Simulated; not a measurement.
Unnamed-code run on Ni3Fe (P4mm, 4 atoms in the cell): self-consistent single point.

Method of the run: PBE (plane waves, PAW; the unnamed code).

```yaml
crystal:
  lattice:
    - [3.53935, 0.00000, 0.00000]
    - [0.00000, 3.53935, 0.00000]
    - [0.00000, 0.00000, 3.53935]
  atoms:
    - { symbol: Fe, position: [0.00000, 0.00000, 0.01413], spin: 3.0 }
    - { symbol: Ni, position: [0.00000, 0.50000, 0.50000], spin: 0.5 }
    - { symbol: Ni, position: [0.50000, 0.00000, 0.50000], spin: 0.5 }
    - { symbol: Ni, position: [0.50000, 0.50000, 0.00000], spin: 0.5 }
```
(The spins are starting values, not results.)

Reference input (self-consistent single point, DFT, PBE, plane waves, default PAW files): basis.ecutwfc = 420 eV; kpoints.mp_grid.grid = 9 9 9; hamiltonian.xc = pbe; hamiltonian.pseudopotentials = {kind: paw} (the program's default PAW files); magnetization.spin_polarized = true; scf.occupations.method = gaussian; scf.occupations.width = 0.1 eV. This run's input differs from it in these lines:

Unnamed-code input:
```diff
@@ -14,3 +14,3 @@
 kpoints:
-  mp_grid: { grid: [9, 9, 9] }
+  mp_grid: { grid: [7, 7, 7] }
 hamiltonian:
@@ -21,3 +21,3 @@
 scf:
-  occupations: { method: gaussian, width: 0.1 }
+  occupations: { method: gaussian, width: 0.05 }
 output:
```

Output, abridged:

```
SCF iter   1: F=—  HF=-21997.731868 eV  |F-HF|=—  |Δ(HF+E_count)|=         —  Δρ=1.10e-1 (↑3.43e-2 ↓1.10e-1)  dr2=2.65e0  dr2_m=1.72e0  M=5.377 μB ∫|m|=5.607 μB  β_m=0.30  ethr=3.10e-3  ⟨swp⟩=5.7  Hψ=11644  notcnv=0  defer=23
Mixer restart at iter 1: flushing history
all-band conjugate gradients solve this SCF's bands
preconditioner: auto → Kerker (q_TF=auto, 2.944 Å⁻¹)
   [... lines left out ...]
SCF iter  14: F=—  HF=-21999.993910 eV  |F-HF|=—  |Δ(HF+E_count)|=   8.18e-8  Δρ=7.22e-6 (↑4.04e-6 ↓7.22e-6)  dr2=5.23e-8  dr2_m=1.70e-9  M=5.021 μB ∫|m|=5.504 μB  β_m=0.69  ethr=6.29e-10  ⟨swp⟩=2.1  Hψ=5205  notcnv=0  defer=287
SCF iter  15: F=-21999.993910 eV  HF=-21999.993910 eV  |F-HF|=2.62e-8  |Δ(HF+E_count)|=  6.77e-10  Δρ=7.15e-6 (↑1.81e-6 ↓7.15e-6)  dr2=2.91e-8  dr2_m=3.13e-9  M=5.021 μB ∫|m|=5.504 μB  ethr=7.47e-11  ⟨swp⟩=7.2  Hψ=14444  notcnv=0
SCF 1 converged in 15 iterations: F = -21999.993910 eV  dr2 = 2.91e-8
Magnetization: 5.0208 μB (37.5104 up, 32.4896 down)
Absolute magnetization: 5.5066 μB (∫|ρ↑−ρ↓|, with the PAW one-centre terms)
Spin contamination: 0.0986 ħ² per cell (⟨S²⟩ above its minimum at these occupations)
Per-site moments (μB) at R_I (Å): [(2.930497819545875, 1.017883376436933), (0.7475323429221586, 1.017883376436933), (0.7475323429221588, 1.017883376436933), (0.743719824332705, 1.0323630842219507)]
Free energy (F): -21999.993910 eV
Internal energy: -21999.989437 eV  (E = F + TS)
E sigma→0 (E₀):  -21999.991674 eV
Entropy (-TS):   -0.004473 eV (-1.118 meV/atom)
Fermi energy:    18.369459 eV
--- Forces (eV/Å), atoms counted from 1 ---
  atom   1  Fe    -0.00000000     0.00000000    -0.38409873
  atom   2  Ni    -0.00000000     0.00000000     0.17914737
   [... lines left out ...]
  atom   4  Ni     0.00000000     0.00000000     0.02579399
--- Stress (GPa, compression-positive) ---
        1.505196       0.000000       0.000000
        0.000000       1.505196       0.000000
        0.000000       0.000000       1.513689
  P = ⅓ Tr σ = 1.5080 GPa (15.080 kbar)
  The stress holds the Pulay correction. Without it, at fixed plane waves, as pw.x and ABINIT print it: P = 1.4389 GPa
```

The run converged in 15 iterations. Against the reference run the free energy is nearly the same (within 1 meV/atom), the pressure goes from 1.03 to 1.51 GPa, the largest force moves little (0.379 to 0.384 eV/Å) and the size of the net moment goes from 1.20 to 1.26 μB/atom.

The starting cell has typed, rounded lattice constants, without a prior relaxation at this level. Its lattice was rescaled by up to half a per cent. One atom was moved a little off its site on purpose. The magnetic order is the one reached from the typed start; others were not searched systematically. The unnamed code's pressure includes its estimate of the finite-basis (Pulay) stress.

Cost on one core of a shared machine: roughly 30 s.
